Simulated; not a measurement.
# LiCl: point defects

Take a 16-atom supercell of LiCl in the rock salt structure (space group Fm-3m, No. 225) at its relaxed geometry as the base.

```yaml
crystal:
  lattice:
    - [0.00000, 5.11228, 5.11228]
    - [5.11228, 0.00000, 5.11228]
    - [5.11228, 5.11228, 0.00000]
  atoms:
    - { symbol: Cl, position: [0.00000, 0.00000, 0.00000] }
    - { symbol: Cl, position: [0.00000, 0.00000, 0.50000] }
    - { symbol: Cl, position: [0.00000, 0.50000, 0.00000] }
    - { symbol: Cl, position: [0.00000, 0.50000, 0.50000] }
    - { symbol: Cl, position: [0.50000, 0.00000, 0.00000] }
    - { symbol: Cl, position: [0.50000, 0.00000, 0.50000] }
    - { symbol: Cl, position: [0.50000, 0.50000, 0.00000] }
    - { symbol: Cl, position: [0.50000, 0.50000, 0.50000] }
    - { symbol: Li, position: [0.25000, 0.25000, 0.25000] }
    - { symbol: Li, position: [0.25000, 0.25000, 0.75000] }
    - { symbol: Li, position: [0.25000, 0.75000, 0.25000] }
    - { symbol: Li, position: [0.25000, 0.75000, 0.75000] }
    - { symbol: Li, position: [0.75000, 0.25000, 0.25000] }
    - { symbol: Li, position: [0.75000, 0.25000, 0.75000] }
    - { symbol: Li, position: [0.75000, 0.75000, 0.25000] }
    - { symbol: Li, position: [0.75000, 0.75000, 0.75000] }
```

One neutral defect a cell, atoms relaxed at fixed cell.

Calculations: r2SCAN, without spin-orbit coupling.

```csv
case,pressure,largest displacement of a host atom from its site in the perfect cell
perfect supercell,0.0 GPa,–
K on a Li site,4.7 GPa,0.18 Å
"I on a Cl site, symmetric start",3.2 GPa,0.12 Å
F on a Cl site,…,0.41 Å
H interstitial (started 2.00 Å from the nearest host atom),…,…
```

Question: Complete the table.

Answer: 
- F on a Cl site, pressure: -0.8 GPa
- H interstitial (started 2.00 Å from the nearest host atom), pressure: 1.3 GPa
- H interstitial (started 2.00 Å from the nearest host atom), largest displacement of a host atom from its site in the perfect cell: 0.11 Å

In so small a cell the defect repeats every few ångströms: this is an ordered compound, not a dilute defect. Defects with a symmetric start kept the site's symmetry and may sit on a saddle; the others started slightly shaken. F moved off the centre of the Cl site, which lowered the symmetry around it. K, I and F each replace an ion of the same charge, so closed shells without moments are expected there.
